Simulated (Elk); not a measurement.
Worked example: self-consistent single point of SiC (P6_3mc, 4 atoms in the cell) in Elk.

Method of the run: PBEsol, all-electron FP-LAPW, Elk's shipped species files, default APW+lo basis in Elk.

```xyz
4
Lattice="3.0735 0.0000 0.0000 -1.5368 2.6617 0.0000 0.0000 0.0000 5.0453" Properties=species:S:1:pos:R:3 pbc="T T T"
Si     0.0000     1.7745     2.5206
Si     1.5368     0.8872     5.0432
C      0.0000     1.7745     4.4166
C      1.5368     0.8872     1.8940
```

Reference input (self-consistent single point, DFT, PBE, all-electron FP-LAPW, Elk's shipped species files, default APW+lo basis): xctype = 20; rgkmax = 7; stype = 3; swidth = 0.000734986 Ha; ngridk = 6 6 4; rmtscf = 0.83. This run's input differs from it in these lines:

```diff
@@ -4,3 +4,3 @@
 xctype
-  20
+  22
```

Log, with long lists cut:

```
│ Self-consistent loop started │
│ Loop number : 1 │
 total energy                :     -658.555800379
│ Loop number : 2 │
 total energy                :     -658.514031651
RMS change in Kohn-Sham potential (target) :    3.615156220     (  0.1000000000E-05)
Absolute change in total energy (target)   :   0.4176872783E-01 (  0.1000000000E-03)
│ Loop number : 3 │
 total energy                :     -658.331496752
RMS change in Kohn-Sham potential (target) :    3.425002177     (  0.1000000000E-05)
Absolute change in total energy (target)   :   0.1929770813     (  0.1000000000E-03)
│ Loop number : 4 │
   [... lines left out ...]
Absolute change in total energy (target)   :   0.4876305055E-03 (  0.1000000000E-03)
│ Loop number : 13 │
 total energy                :     -655.016311066
RMS change in Kohn-Sham potential (target) :   0.1829638160E-05 (  0.1000000000E-05)
Absolute change in total energy (target)   :   0.7497072602E-04 (  0.1000000000E-03)
│ Loop number : 14 │
 total energy                :     -655.016324439
RMS change in Kohn-Sham potential (target) :   0.6464344074E-06 (  0.1000000000E-05)
Absolute change in total energy (target)   :   0.5369493010E-05 (  0.1000000000E-03)
Convergence targets achieved

│ Loop number : 15 │

Energies :
 Fermi                       :     0.331086290721
 total energy                :     -655.016317300

Density of states at Fermi energy :   0.1360911660E-06
 (states/Hartree/unit cell)

Estimated indirect band gap :   0.7795216773E-01
 from k-point      1 to k-point      7
Estimated direct band gap   :   0.1427450836
 at k-point      4

Charges :
 core                        :    24.00000000
 valence                     :    16.00000000
 interstitial                :    8.108347478
 muffin-tins (core leakage)
  species :    1 (Si)
   atom    1                 :    11.42859934     (  0.9088340629E-02)
   atom    2                 :    11.42859934     (  0.9088340629E-02)
  species :    2 (C)
   atom    1                 :    4.517226922     (  0.5488454205E-04)
   atom    2                 :    4.517226922     (  0.5488454205E-04)
 total in muffin-tins        :    31.89165252
 total calculated charge     :    39.97446748
 total charge                :    40.00000000
 error                       :   0.2553251883E-01

│ Self-consistent loop stopped │
```

The run converged in 15 iterations. The count includes the last loop, which Elk runs after its targets are met. Against the reference run the gap on the mesh goes from 2.273 to 2.121 eV.

The starting cell comes from a database of computed structures (which also holds hypothetical and non-ambient phases and stackings), without a prior relaxation at this level. Values depend on the basis (sphere radii, cutoffs, local orbitals), which need not be converged.
